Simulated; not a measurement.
End structure of the (111) surface of silicon (2x2 Si adatom at T4; a constructed slab, bottom: 4 F on 4 bottom sites):

```yaml
crystal:
  lattice:
    - [7.73575, 0.00000, 0.00000]
    - [-3.86787, 6.69935, 0.00000]
    - [0.00000, 0.00000, 32.50000]
  atoms:
    - { symbol: Si, position: [0.00000, 0.00000, 0.34440] }
    - { symbol: Si, position: [0.50000, 0.00000, 0.34440] }
    - { symbol: Si, position: [0.00000, 0.50000, 0.34440] }
    - { symbol: Si, position: [0.50000, 0.50000, 0.34440] }
    - { symbol: Si, position: [0.16667, 0.33333, 0.36869] }
    - { symbol: Si, position: [0.66667, 0.33333, 0.36869] }
    - { symbol: Si, position: [0.16667, 0.83333, 0.36869] }
    - { symbol: Si, position: [0.66667, 0.83333, 0.36869] }
    - { symbol: Si, position: [0.16723, 0.33277, 0.44189] }
    - { symbol: Si, position: [0.66554, 0.33277, 0.44189] }
    - { symbol: Si, position: [0.16723, 0.83446, 0.44189] }
    - { symbol: Si, position: [0.66667, 0.83333, 0.44036] }
    - { symbol: Si, position: [0.33333, 0.16667, 0.46728] }
    - { symbol: Si, position: [0.83157, 0.16313, 0.46524] }
    - { symbol: Si, position: [0.33687, 0.66843, 0.46524] }
    - { symbol: Si, position: [0.83157, 0.66843, 0.46524] }
    - { symbol: Si, position: [0.33333, 0.16667, 0.54078] }
    - { symbol: Si, position: [0.82746, 0.15491, 0.53805] }
    - { symbol: Si, position: [0.34509, 0.67254, 0.53805] }
    - { symbol: Si, position: [0.82746, 0.67254, 0.53805] }
    - { symbol: Si, position: [0.00137, 0.00068, 0.56612] }
    - { symbol: Si, position: [0.49932, 0.00068, 0.56612] }
    - { symbol: Si, position: [0.00000, 0.50000, 0.55068] }
    - { symbol: Si, position: [0.49932, 0.49863, 0.56612] }
    - { symbol: Si, position: [0.97706, 0.98853, 0.64042] }
    - { symbol: Si, position: [0.51147, 0.98853, 0.64042] }
    - { symbol: Si, position: [0.00000, 0.50000, 0.62108] }
    - { symbol: Si, position: [0.51147, 0.52294, 0.64042] }
    - { symbol: Si, position: [0.15826, 0.34174, 0.65579] }
    - { symbol: Si, position: [0.68348, 0.34174, 0.65579] }
    - { symbol: Si, position: [0.15826, 0.81652, 0.65579] }
    - { symbol: Si, position: [0.66667, 0.83333, 0.67564] }
    - { symbol: F, position: [0.00286, 0.00143, 0.29456] }
    - { symbol: F, position: [0.49857, 0.00143, 0.29456] }
    - { symbol: F, position: [0.00000, 0.50000, 0.29458] }
    - { symbol: F, position: [0.49857, 0.49714, 0.29456] }
    - { symbol: Si, position: [0.00000, 0.50000, 0.69587] }
```

Set-up: 37 atoms, F4Si33, 13.5 Å thick at the start with caps and adatoms (thin: gaps and levels are the slab's own); mesh 3x3x1; 0.025 eV smearing; dipole correction on; 8 atoms held, the rest relaxed; held to the start's symmetry, so lower structures may exist; no spin, no spin-orbit, no U.

Q: What highest filled level below the top vacuum level does PBE give?

A: 4.76 eV

Q: Give the gap of the slab on its k-mesh at the level PBE.

A: 0.54 eV
